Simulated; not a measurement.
Adsorption energy and surface dipole of Cu on the 1x1 (101) (indexed on the two-atom tetragonal cell) surface of TiAl (cut with top plane Al + Ti), one in a 2x1 cell, started at the site 'top Al', worked from the runs' numbers; total energies count from the potentials' own zero.

Level of theory: PBE (plane waves to 420 eV, PAW).

Model: 17-atom slab, 7.1 Å thick at the start under the adsorbate (thin: gaps and levels are the slab's own), 5x6x1 mesh, Fermi-Dirac 0.1 eV, dipole correction, 8 atoms held, the rest relaxed; symmetry of the start imposed; no spin, no spin-orbit, no U, no dispersion correction. At the end it is bonded to Al + 2 Ti. In PBE it is, or lies within 0.03 eV of, the lowest of the starts that converged.

```
quantity                                                            value
----------------------------------------------------------  -------------
slab with the adsorbate                                     -30922.661 eV
clean slab, same cell and mesh                              -24297.872 eV
reference, an atom of fcc Cu                                 -6625.175 eV
area of the cell                                                 27.99 Å²
change of the step from the bottom to the top vacuum level      -0.410 eV
```

Task: What is the adsorption energy against this reference?

Result: E(slab + adsorbate) − E(slab) − E(reference) = 0.39 eV, so in this state the adsorbate is less stable than in the reference, at a coverage of 3.57 a nm².

Task: What dipole does adsorption add to the slab along the outward normal (Helmholtz relation, ε₀ = 0.005526 e/(V·Å))?

Result: p = −ε₀·A·ΔV = 0.063 e·Å = 0.30 D; its positive end points to the vacuum, which lowers the vacuum level.
